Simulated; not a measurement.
Relaxed 64-atom cells of (Al,In)As in the zinc blende type, of low symmetry and near-random order, with the end members in the same type and cell. Left out are ordered and sheared cells and those that changed their type; one cell stands for each fraction.

Calculation: PBE (plane waves to 420 eV, PAW). No spin–orbit coupling; PBE gaps are too small against experiment.

```tsv
cell	fraction of In	volume (Å³/atom)
AlAs	0	23.52
Al7InAs8	0.1250	24.16
AlInAs2	0.5000	withheld
AlIn3As4	0.7500	27.89
InAs	1	29.65
```

Q: Fit y = y0 + (y1 − y0) x − b x (1 − x), with y0 and y1 the end rows to the rows shown by least squares, with x the second column and y the third, and predict the withheld row.

A: The fit gives b = 1.20, with a root-mean-square miss of 0.003 on the rows shown. At x = 0.5000 it predicts 26.29; the run gives 26.32, a miss of -0.03.
